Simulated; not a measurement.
Consider the following.

```yaml
crystal:
  lattice:
    - [3.23041, 0.00000, 0.00937]
    - [-1.61520, 2.79762, -0.00468]
    - [0.01502, 0.00000, 5.17879]
  atoms:
    - { symbol: Zr, position: [0.66667, 0.33333, 0.75000] }
    - { symbol: Zr, position: [0.33333, 0.66667, 0.25000] }
```

No spin polarisation.

The values are results of Kohn–Sham DFT with the PBE functional, run with PAW and 420 eV plane waves, without spin-orbit coupling, not measurements. Settings: 21×21×11 k-points, 0.1 eV Fermi–Dirac smearing.

**Question.** What stress (xx, yy, zz, yz, xz, xy; compression positive) does the calculation give?

**Answer.** (0.0, 0.0, 0.0, 0.0, -0.1, 0.0) GPa.

**Question.** Predict the space group.

**Answer.** C2/c (No. 15).

The cells carry an imposed strain or load. Stability against distortions was not tested. All final runs are without spin polarisation. The cell was made from Zr in the hcp (Mg type) structure (space group P6_3/mmc, No. 194) by this change: tensor shear ε_xz = +0.29 %.
